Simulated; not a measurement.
**Effect of isotropic strain −1.31 % on ZrSe2**

Start from ZrSe$_{2}$ in the CdI2 type structure (space group P-3m1, No. 164; a = 3.6600 Å, c = 5.8409 Å; layered, stacked along the Cartesian z axis; relaxed with 0.1 eV smearing).

Modification: an isotropic linear strain of −1.31 %; the atoms relax in the strained cell.

Calculations: PBEsol-D3(BJ), PAW, 420 eV (no spin-orbit coupling), earlier PAW set. Settings: 18×18×10 k-points, 0.1 eV Fermi–Dirac smearing.

The space group is still P-3m1 (No. 164) and the shortest interatomic distance decreases by 1.34 pm, from 265.6 pm to 264.2 pm. The energy increases by 5.4 meV/atom and the pressure (mean of the normal stresses, compression positive) goes from zero to 2.1 GPa. The band gap remains zero.

Whether these cells are dynamically stable was not tested. All final runs are without spin polarisation. Real ZrSe2 is a semiconductor: the zero gap is a miss of this level of theory, whose relaxed cell is also clearly smaller than the measured one.
